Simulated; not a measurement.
Start from CdS in the zinc blende structure (space group F-43m, No. 216; a = 5.9266 Å).

The change: cell and atoms relaxed at a pressure of 15 GPa.

Levels (PAW): PBE (420 eV, spin-orbit coupling left out); PBE+SOC (420 eV, spin-orbit coupling included).

The geometry is relaxed with PBE.

| Quantity | Result |
|---|---|
| PBE band gap | 1.42 eV |
| PBE width of the top valence band | 2.70 eV |

With PBE+SOC at the same geometry, the band gap shrinks by 0.01 eV (1.42 eV → 1.41 eV); the hole mass (degenerate bands, along [100]) amounts to 0.19, 0.93 mₑ (at Γ); the width of the top valence band shrinks by 0.02 eV, from 2.70 eV to 2.68 eV. The threefold valence maximum splits by Δso ≈ 29 meV.

Single points use the geometry relaxed with PBE. Differences between runs with and without spin-orbit coupling are approximate. Load acts through the strain it causes; cell and atoms are relaxed under it. Masses are band curvatures over ±0.01 Å⁻¹ around the edge. No phonon test of stability was made. Tetrahedral semiconductors of this kind turn to denser phases somewhere between about 1 and 50 GPa; those were not computed, so compressed cells here can lie past the real transition.
